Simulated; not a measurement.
# TiC: stress against strain

TiC (rock salt, Fm-3m, 10.170 Å³/atom and stress up to 0.01 GPa in the relaxed cell, cube axes along x, y and z) under a strain ε along a cube axis (axis z), the other axes held. PBE in a plane-wave DFT program (PAW, default set), 420 eV, 23×23×23 Γ-centred mesh, Fermi-Dirac smearing 0.10 eV; ions are relaxed, or left where forces stay under 0.02 eV/Å, within the symmetry of each cell. Stress is positive for a compressed cell.

Here s stands for strain and y for stress zz.

```
strain (%)  stress zz (GPa)
----------  ---------------
-3.00                     ?
-1.50                  8.32
-1.00                  5.39
-0.50                  2.62
0.00                   0.00
0.50                  -2.47
1.00                  -4.81
1.50                  -7.01
```

Problem. Using a straight line, estimate the missing y at s = -3.00 from the other rows, showing the fit.

Solution. Means: s 0, y 0.291. About the means, the sum of products is -35.740 and the sum of squares of s is 7.0000; the slope is their ratio. Least squares gives y = 0.291 - 5.1057·s. Residuals (row less fit): 0.370, -0.007, -0.224, -0.291, -0.208, 0.005, 0.358; standard error 0.298 (degrees of freedom: 5). The slope gives the elastic constant C11 = about 510 GPa. At the withheld row, y = 0.291 - 5.1057 × (-3.0) = 15.608 GPa. The calculation gives 18.10 GPa, 2.492 GPa above the prediction (9.9 % of the range of y in the table). The row lies outside the fitted rows, so this is an extrapolation. From the scatter of the fitted rows alone, a prediction at this place has a standard error of 0.464 GPa, so the miss is 5.4 times that.

A polynomial of degree 2 through the 12 other runs of the series gives 17.96 there, so most of the miss is curvature that the fit leaves out. In a metal these values are sensitive to mesh and smearing; energies are taken to zero smearing, stresses follow the free energy. The runs aren't spin-polarised. Rows are the converged runs of the series near zero and its far end; series whose fitted rows scatter by over a few per cent of the range, as at a crossing or softening among them, aren't shown in this form, nor equations of state whose B0' disagrees with the runs' pressures. Most that stay on the fit to the last digits aren't either.
